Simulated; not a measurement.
Take WSe$_{2}$ in the 2H-MoS2 type structure (space group P6_3/mmc, No. 194; a = 3.2791 Å, c = 12.7861 Å; layered, stacked along the Cartesian z axis) as the base.

(Cell as relaxed with PBE-D3(BJ).)

Levels (PAW): PBE-D3(BJ) (420 eV, no spin-orbit coupling); r2SCAN+rVV10 (500 eV, no SOC).

Each level relaxes its own structure.

```
base                 PBE-D3(BJ)  r2SCAN+rVV10
-------------------  ----------  ------------
volume per atom        19.84 Å³      20.67 Å³
lattice parameter a     3.279 Å       3.300 Å
band gap                0.87 eV       1.12 eV
```

One thing is altered: cell and atoms relaxed at a pressure of 75 GPa.

```tsv
quantity	PBE-D3(BJ)	r2SCAN+rVV10
lattice parameter a	2.897 Å	[?]
c/a ratio	3.803	[?]
band gap	zero	[?]
```

Question: Given the PBE-D3(BJ) results, estimate those of r2SCAN+rVV10.

Answer: 
- lattice parameter a, r2SCAN+rVV10: 2.926 Å
- c/a ratio, r2SCAN+rVV10: 3.773
- band gap, r2SCAN+rVV10: zero

PBE-D3(BJ)'s lattice parameter a lies 0.0283 Å below r2SCAN+rVV10's (1.0 %); PBE-D3(BJ)'s c/a ratio lies 0.030 above r2SCAN+rVV10's; the two agree on the band gap. Neither level is exact; r2SCAN+rVV10 is the comparison here, not a measurement.

A case with no gap was solved on a k-mesh chosen for an insulator, which is coarse for it. Spin-orbit coupling, missing from the scalar runs, can matter with W. Load acts through the strain it causes; cell and atoms are relaxed under it. No phonon test of stability was made. Competing high-pressure phases were not computed. All final runs are without spin polarisation. A zero or small gap of WSe2 under pressure 75 GPa can be the functional's error rather than a property of the material.
